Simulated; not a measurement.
## NaI: response to strain

The reference is NaI in the rock salt structure (space group Fm-3m, No. 225; a = 6.528 Å). Axes: x, y, z lie along the cube axes.

Strains are applied to the cell and any free atomic positions relax; under biaxial strain the out-of-plane vector relaxes too.

Method: PBE, spin-orbit coupling left out.

Notes on the quantities. pressure: mean of the normal stresses, compression positive.

```csv
case,shortest interatomic distance,band gap,pressure,ratio −ε⊥/ε∥
base,3.264 Å,3.58 eV,0.01 GPa,–
"biaxial strain −3.00 %, plane normal [001], relaxed out of plane",3.166 Å,3.67 eV,0.84 GPa,0.58
"biaxial strain −2.50 %, plane normal [001], relaxed out of plane",3.182 Å,3.65 eV,0.67 GPa,0.58
"biaxial strain −2.00 %, plane normal [001], relaxed out of plane",3.199 Å,3.63 eV,0.52 GPa,0.57
"biaxial strain −1.00 %, plane normal [001], relaxed out of plane",3.231 Å,3.60 eV,0.24 GPa,0.57
"biaxial strain +0.50 %, plane normal [001], relaxed out of plane",3.256 Å,3.56 eV,-0.10 GPa,–
"biaxial strain +1.50 %, plane normal [001], relaxed out of plane",3.240 Å,3.51 eV,-0.30 GPa,0.50
"biaxial strain +2.00 %, plane normal [001], relaxed out of plane",3.231 Å,3.49 eV,-0.38 GPa,0.50
"biaxial strain +2.50 %, plane normal [001], relaxed out of plane",(withheld),(withheld),(withheld),0.50
"biaxial strain +3.00 %, plane normal [001], relaxed out of plane",3.215 Å,3.45 eV,-0.53 GPa,0.50
```

### Question
What belongs in the blanks?

### Answer

- biaxial strain +2.50 %, plane normal [001], relaxed out of plane, shortest interatomic distance: 3.223 Å
- biaxial strain +2.50 %, plane normal [001], relaxed out of plane, band gap: 3.47 eV
- biaxial strain +2.50 %, plane normal [001], relaxed out of plane, pressure: -0.46 GPa

Spin-orbit coupling, missing from the scalar runs, can matter with I. Whether these cells are dynamically stable was not tested.
